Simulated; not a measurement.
The parent structure is BN (space group P6_3/mmc, No. 194; a = 2.500 Å, c = 6.412 Å; layered, stacked along the Cartesian z axis). Axes: x lies along a and z along c of the hexagonal cell.

All numbers come from DFT with PBEsol-D3(BJ), PAW potentials and a 420 eV plane-wave cutoff, no spin-orbit coupling.

Strains are applied to the cell and any free atomic positions relax.

One change was made to it. Results:

| quantity | base | after |
|---|---|---|
| smallest direct gap | 4.49 eV | 4.58 eV |
| band gap | 4.08 eV | 4.13 eV |
| energy relative to the base (free energy F) | 0 meV/atom | +0.5 meV/atom |

**Question.** Name the change that was made.
(A) uniaxial strain ε_zz = +1.20 %
(B) uniaxial strain ε_zz = +2.40 %
(C) uniaxial strain ε_zz = +0.60 %

**Answer.** B, uniaxial strain ε_zz = +2.40 %. For comparison, the smallest direct gap in the other runs: uniaxial strain ε_zz = +0.60 % gives 4.51 eV; uniaxial strain ε_zz = +1.20 % gives 4.53 eV.

Semilocal Kohn–Sham gaps tend to fall short of experiment. Stability against distortions was not tested.
